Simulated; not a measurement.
Cell of (BP)13/(AlN)5 zinc blende (111) superlattice on SiC (AlN held in this type, which need not be the stable form), relaxed at this level with a, b, angles of the cell held:

```
CELL_PARAMETERS angstrom
      3.09703     0.00000     0.00000
     -1.54851     2.68210     0.00000
      0.00000     0.00000    47.62619
ATOMIC_POSITIONS crystal
  B  0.00000 0.00000 0.00333
  P  0.00000 0.00000 0.04433
  B  0.33333 0.66667 0.05857
  P  0.33333 0.66667 0.09979
  B  0.66667 0.33333 0.11415
  P  0.66667 0.33333 0.15535
  B  0.00000 0.00000 0.16972
  P  0.00000 0.00000 0.21091
  B  0.33333 0.66667 0.22529
  P  0.33333 0.66667 0.26648
  B  0.66667 0.33333 0.28085
  P  0.66667 0.33333 0.32205
  B  0.00000 0.00000 0.33642
  P  0.00000 0.00000 0.37761
  B  0.33333 0.66667 0.39198
  P  0.33333 0.66667 0.43318
  B  0.66667 0.33333 0.44755
  P  0.66667 0.33333 0.48875
  B  0.00000 0.00000 0.50312
  P  0.00000 0.00000 0.54432
  B  0.33333 0.66667 0.55869
  P  0.33333 0.66667 0.59990
  B  0.66667 0.33333 0.61428
  P  0.66667 0.33333 0.65557
  B  0.00000 0.00000 0.66977
  P  0.00000 0.00000 0.71096
  Al 0.33333 0.66667 0.74004
  N  0.33333 0.66667 0.77953
  Al 0.66667 0.33333 0.79291
  N  0.66667 0.33333 0.83274
  Al 0.00000 0.00000 0.84627
  N  0.00000 0.00000 0.88625
  Al 0.33333 0.66667 0.89971
  N  0.33333 0.66667 0.93975
  Al 0.66667 0.33333 0.95304
  N  0.66667 0.33333 0.99326
```

All values below come from PBE (plane waves to 420 eV, PAW). No spin–orbit coupling. Its k-point mesh 9×9×1, Fermi–Dirac width 0.01 eV.

Task: Give the plane-averaged electrostatic potential energy of an electron along the normal (the smooth PAW potential), about its mean over the cell.

Result: (z (Å), V (eV)): (0.000, -5.75); (0.446, 1.49); (0.744, 6.53); (1.191, 7.46); (1.637, -0.41); (1.935, -6.14); (2.381, -8.91); (2.828, -3.94); (3.125, 1.73); (3.572, 7.80); (4.018, 5.09); (4.316, -1.38); (4.763, -7.90); (5.209, -7.83); (5.656, -0.50); (5.953, 5.17); (6.400, 7.73); (6.846, 1.34); (7.144, -5.02); (7.590, -8.73); (8.037, -5.29); (8.335, 0.13); (8.781, 7.38); (9.228, 6.34); (9.525, 0.59); (9.972, -7.25); (10.418, -8.47); (10.716, -4.73); (11.162, 3.69); (11.609, 7.94); (11.907, 5.92); (12.353, -3.47); (12.800, -8.41); (13.097, -8.24); (13.544, -1.44); (13.990, 6.60); (14.437, 7.20); (14.734, 2.54); (15.181, -6.38); (15.627, -8.76); (15.925, -6.09); (16.372, 2.08); (16.818, 7.89); (17.116, 6.92); (17.562, -1.66); (18.009, -7.94); (18.306, -8.67); (18.753, -2.96); (19.199, 5.44); (19.497, 7.95); (19.943, 4.30); (20.390, -5.21); (20.688, -8.13); (21.134, -7.24); (21.581, 0.44); (21.878, 5.94); (22.325, 7.56); (22.771, 0.29); (23.069, -5.69); (23.515, -8.76); (23.962, -4.45); (24.408, 3.98); (24.706, 7.71); (25.153, 5.74); (25.599, -3.73); (25.897, -7.60); (26.343, -8.12); (26.790, -1.17); (27.087, 4.56); (27.534, 7.88); (27.980, 2.24); (28.278, -4.36); (28.725, -8.63); (29.171, -5.93); (29.469, -0.62); (29.915, 7.04); (30.362, 6.77); (30.659, 1.52); (31.106, -7.01); (31.552, -8.93); (31.850, -5.61); (32.297, 2.88); (32.743, 8.11); (33.041, 6.87); (33.487, -1.66); (33.934, -5.54); (34.380, -1.10); (34.678, 0.97); (35.124, 1.21); (35.571, 1.18); (35.868, 2.96); (36.315, 7.05); (36.761, 2.03); (37.059, -3.92); (37.506, -3.10); (37.952, 0.92); (38.250, 1.96); (38.696, 6.48); (39.143, 5.30); (39.440, -0.75); (39.887, -4.47); (40.333, 0.54); (40.631, 1.43); (41.078, 4.90); (41.524, 7.25); (41.822, 2.90); (42.268, -4.74); (42.715, -1.10); (43.161, 1.41); (43.459, 3.09); (43.905, 7.33); (44.352, 3.22); (44.650, -2.98); (45.096, -3.26); (45.543, 1.13); (45.840, 2.00); (46.287, 6.41); (46.733, 6.49); (47.031, 0.99); (47.477, -6.03)
